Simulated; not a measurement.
Band gap of HfCl4 (P2/c, No. 13) at several levels of theory

No measured value is used here.

```tsv
level (code)	value (eV)
LDA	3.84
PBEsol	3.94
HSE06	5.46
PBE0	6.22
```

Computed values are for a static lattice. Levels without +SOC have no spin–orbit coupling; where heavier elements are present it shifts gaps, mostly down, and can invert bands.  HSE06, PBE0: the gap is read on the k mesh or supercell of the run alone and can be too large. Values are at the measured cell; HSE06 at the PBEsol cell; PBE0 at the PBEsol cell. Cutoffs and k meshes differ between the levels. The program's density-functional and Hartree–Fock values are scalar-relativistic unless marked +SOC, with PAW data made under PBE.

The program is a code for electronic structure.
